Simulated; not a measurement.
Ga on the P site + P on the Ga site in zinc-blende GaP (start: the P site; Ga 2.38 Å away; 64-site cell, 2×2×2 shifted sampling), charge +1. Method: PBE, PAW (plane waves to 420 eV).

```
Property                                          Result
---------------------------------------  ---------------
total energy of the defect cell          -145270.1297 eV
total energy of the perfect cell         -145265.8548 eV
valence-band maximum on the cell's zero         6.699 eV
image correction with alignment                 0.110 eV
Fermi level above the maximum                    0.50 eV
```

Q: Work out the formation energy.

A: E_f = E(defect) − E(perfect) − Σ n μ + q (E_VBM + E_F) + E_corr = -4.275 − (0.000) + (7.199) + (0.110) = 3.03 eV.
